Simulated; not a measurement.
Consider a (110) superlattice of 9 layers of Sn and 3 of CdTe (both in the zinc blende type), in-plane lattice that of Sn; the cell holds Sn18Cd3Te3; the substrate's cell, relaxed on its own mesh, departs from cubic by 0.1 %.

The numbers are results of PBE (plane waves to 420 eV, PAW), not measurements. No spin–orbit coupling; with elements this heavy it can move edges by tenths of an eV. Its k-point mesh 7×5×1, Fermi–Dirac width 0.01 eV.

**Question.** Predict its period and gap.

**Answer.** The period is 28.27 Å, the in-plane lattice vector comes out as 4.710 Å and the strain of bulk CdTe held on this lattice, in plane and along the normal is +0.66 and +0.52 %, then -0.49 %. The PBE gap of the superlattice over the mesh and listed points off it comes out as closed, bands overlapping by 0.2 eV.
